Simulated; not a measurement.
Subject: the energy of one form of C over another. The value is E(A) − E(B), in meV per atom.

A: C (hypothetical type-II clathrate framework, Fd-3m), 34 atoms in the cell, k-point mesh 6×6×6 on the run's own vectors.
```
CELL_PARAMETERS angstrom
      0.00000     4.82005     4.82005
      4.82005     0.00000     4.82005
      4.82005     4.82005     0.00000
ATOMIC_POSITIONS crystal
  C  0.50000 0.50000 0.50000
  C  0.75000 0.75000 0.75000
  C  0.40854 0.40854 0.77438
  C  0.84146 0.84146 0.47562
  C  0.40854 0.40854 0.40854
  C  0.84146 0.47562 0.84146
  C  0.77438 0.40854 0.40854
  C  0.84146 0.84146 0.84146
  C  0.40854 0.77438 0.40854
  C  0.47562 0.84146 0.84146
  C  0.62883 0.86135 0.25491
  C  0.25491 0.62883 0.25491
  C  0.86135 0.25491 0.25491
  C  0.38865 0.62117 0.99509
  C  0.62117 0.99509 0.99509
  C  0.99509 0.38865 0.99509
  C  0.25491 0.25491 0.86135
  C  0.86135 0.25491 0.62883
  C  0.62883 0.25491 0.25491
  C  0.62117 0.38865 0.99509
  C  0.99509 0.62117 0.38865
  C  0.38865 0.99509 0.62117
  C  0.86135 0.62883 0.25491
  C  0.62883 0.25491 0.86135
  C  0.25491 0.86135 0.62883
  C  0.99509 0.99509 0.38865
  C  0.99509 0.38865 0.62117
  C  0.99509 0.62117 0.99509
  C  0.25491 0.25491 0.62883
  C  0.25491 0.86135 0.25491
  C  0.25491 0.62883 0.86135
  C  0.99509 0.99509 0.62117
  C  0.38865 0.99509 0.99509
  C  0.62117 0.99509 0.38865
```

B: C (diamond, Fd-3m), 2 atoms in the cell, k-point mesh 16×16×16 on the run's own vectors.
```xyz
2
Lattice="0.0000 1.7858 1.7858 1.7858 0.0000 1.7858 1.7858 1.7858 0.0000" Properties=species:S:1:pos:R:3 pbc="T T T"
C      0.8929     0.8929     0.8929
C      0.0000     0.0000     0.0000
```

Plane-wave PAW calculations with the program, its default PAW set, cutoff 420 eV, 500 eV for r2SCAN. The structures are at rest with PBE; other levels are single points on them. HSE06 runs on coarser k-point meshes, mended by the PBE difference between the two meshes. Neutral cells; Fermi-Dirac smearing of at most 0.05 eV in the solids, energies taken to zero width. The lattices are those relaxed with PBE, so at other levels the solids can be strained, which adds to the spread. Larger cells are relaxed from a start prepared with the learned potential CHGNet, on a coarser mesh till forces fall under 0.03 eV/Å, which some starts already meet. A dispersion term (D3(BJ), or D4 for r2SCAN) was computed beside these levels and is taken off wherever the name lacks it. Nuclei at rest; no vibrational terms. Cells are local rest points, mostly with their start's symmetry. No phonons were computed, so the higher form may be unstable once its symmetry is let go.

Problem. What value does r2SCAN give?

Solution. 107 meV/atom for A less B, so C (diamond, Fd-3m) (B) lies lower.

Problem. What do the other levels give, and how wide is the spread?

Solution. 
```
Functional  value (meV/atom)  less r2SCAN
----------  ----------------  -----------
PBE                       72          -35
HSE06                     94          -13
```

The levels span 35 meV/atom, from PBE (72) to r2SCAN (107).
